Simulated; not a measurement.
CdI2 monolayer (CdI2 octahedral (1T)), on its own PBE+D3(BJ) lattice.

```yaml
crystal:
  lattice:
    - [4.24647, 0.00000, 0.00000]
    - [-2.12323, 3.67755, 0.00000]
    - [0.00000, 0.00000, 21.44000]
  atoms:
    - { symbol: I, position: [0.66667, 0.33333, 0.41902] }
    - { symbol: Cd, position: [0.00000, 0.00000, 0.50000] }
    - { symbol: I, position: [0.33333, 0.66667, 0.58098] }
```

Levels used, each named beside its values: PBE+D3(BJ) (plane waves to 420 eV, PAW); PBE+D3(BJ) with spin-orbit coupling (plane waves to 420 eV, PAW). Geometries and values that name no level are of the first. Values not marked SOC have no spin–orbit coupling; PBE gaps are too small against experiment. Its k-point mesh 9×9×1, Fermi–Dirac width 0.01 eV.

All levels ran on one geometry.

| level | mesh | gap (eV) |
|---|---|---|
| PBE | 9×9×1 | 2.45 |
| PBE+SOC | 9×9×1 | 2.13 |
